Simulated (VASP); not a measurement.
**BaF2: transverse stress against strain**

BaF2 (fluorite, Fm-3m, 19.634 Å³/atom and stress up to 0.01 GPa in the relaxed cell, cube axes along x, y and z) under a strain ε along a cube axis (axis z), the other axes held. PBEsol in VASP (plane waves, PAW), 600 eV, 8×8×8 Γ-centred mesh, Gaussian smearing 0.05 eV; ions are relaxed, or left where forces stay under 0.02 eV/Å, within the symmetry of each cell. Stress is positive for a compressed cell.

Here s stands for strain and y for stress xx.

```
strain (%)  stress xx (GPa)
----------  ---------------
-1.50                  0.71
-1.00                  0.46
-0.50                  0.23
0.00                   0.00
0.50                  -0.22
1.00                  -0.43
1.50                  -0.64
3.00                      ?
```

Taking a straight line for y over the 7 complete rows: Means: s 0, y 0.016. About the means, the sum of products is -3.1400 and the sum of squares of s is 7.0000; the slope is their ratio. Least squares gives y = 0.016 - 0.4486·s. Residuals (row less fit): 0.021, -0.005, -0.010, -0.016, -0.012, 0.003, 0.017; standard error 0.016 (degrees of freedom: 5). The slope gives the elastic constant C12 = 44.9 ± 0.6 GPa (± standard error of the fit, which holds the terms cut off).

### Question
What does the fit predict for y at s = 3.00, and how far is the calculated value from it?

### Answer
y = 0.016 - 0.4486 × 3.0 = -1.330 GPa. The calculation gives -1.22 GPa, 0.110 GPa above the prediction (5.7 % of the range of y in the table). The row lies outside the fitted rows, so this is an extrapolation. From the scatter of the fitted rows alone, a prediction at this place has a standard error of 0.025 GPa, so the miss is 4.4 times that.

A polynomial of degree 2 through the 12 other runs of the series gives -1.21 there, so most of the miss is curvature that the fit leaves out. Rows are the converged runs of the series near zero and its far end, less any whose ions stayed unrelaxed beside relaxed ones; series whose fitted rows scatter by over a few per cent of the range, as at a crossing or softening among them, aren't shown in this form. Most that stay on the fit to the last digits aren't either.
